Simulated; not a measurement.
## Effect of pressure 0.3 GPa on hypothetical rock salt ZnS

The reference is ZnS in the rock salt structure (space group Fm-3m, No. 225; a = 5.0181 Å; a hypothetical phase, not in the database extracts checked).

Modification: cell and atoms relaxed at a pressure of 0.3 GPa.

All numbers come from Kohn–Sham DFT with the PBEsol functional, run with PAW and 420 eV plane waves, scalar-relativistic without spin-orbit coupling. Γ-centred 16×16×16 mesh, Fermi–Dirac width 0.05 eV.

| quantity | base | changed | shift |
|---|---|---|---|
| volume per atom | 15.80 Å³ | 15.75 Å³ | -0.05 Å³ |
| density | 5.12 g/cm³ | 5.14 g/cm³ | +0.02 g/cm³ |
| lattice parameter a | 501.8 pm | 501.3 pm | -0.5 pm |
| shortest interatomic distance | 250.9 pm | 250.7 pm | -0.25 pm |
| enthalpy H = E + PV relative to the base's energy | – | +0.03 eV/atom | – |
| band gap | zero | zero | – |

Cost of the whole job for the changed cell (relaxation, final SCF and bands): around 16 core-seconds (rough).

Load acts through the strain it causes; cell and atoms are relaxed under it. Whether these cells are dynamically stable was not tested. The base started in Pnma and relaxed to Fm-3m at this level. The final runs are not spin-polarised. The zero or small gap of ZnS can change with the level of theory.
